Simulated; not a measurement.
BaSnO3 (Pm-3m) under hydrostatic pressure: band gap by PBEsol with spin-orbit coupling, rigid bands (plane waves, PAW). The unloaded cell, whose axes the loads refer to:

```yaml
crystal:
  lattice:
    - [4.12190, 0.00000, 0.00000]
    - [0.00000, 4.12190, 0.00000]
    - [0.00000, 0.00000, 4.12190]
  atoms:
    - { symbol: Ba, position: [0.50000, 0.50000, 0.50000] }
    - { symbol: Sn, position: [0.00000, 0.00000, 0.00000] }
    - { symbol: O, position: [0.00000, 0.50000, 0.00000] }
    - { symbol: O, position: [0.50000, 0.00000, 0.00000] }
    - { symbol: O, position: [0.00000, 0.00000, 0.50000] }
```

```json
[
 {"hydrostatic pressure (GPa)": "-2", "volume per atom (Å³)": "14.20", "band gap (eV)": "0.69"},
 {"hydrostatic pressure (GPa)": "0", "volume per atom (Å³)": "14.01", "band gap (eV)": "?"},
 {"hydrostatic pressure (GPa)": "2", "volume per atom (Å³)": "13.83", "band gap (eV)": "1.02"},
 {"hydrostatic pressure (GPa)": "5", "volume per atom (Å³)": "13.58", "band gap (eV)": "1.25"},
 {"hydrostatic pressure (GPa)": "10", "volume per atom (Å³)": "13.22", "band gap (eV)": "1.60"}
]
```

Question: Fit a straight line to band gap against the load over the rows given, and predict the row at 0 GPa.

Answer: The means are x̄ = 3.750 GPa and ȳ = 1.1400; Σ(x − x̄)(y − ȳ) = 5.810 and Σ(x − x̄)² = 76.75, so the slope is 75.7 meV per GPa, and the rows given lie within about 15 meV of the line. At 0 GPa the line gives 0.86 eV; the calculation gives 0.86 eV too, so the two agree within the resolution of the gaps.

Question: With all rows, what volume deformation potential dE_g/d ln V follows?

Answer: A line through E_g against ln V has the slope -13 eV, so the gap opens under compression.

 Stresses and pressures are the targets of the relaxation. Gaps are resolved to about 0.01 eV. The structure type is held at every load. Geometry: cell and atoms relaxed with PBEsol.
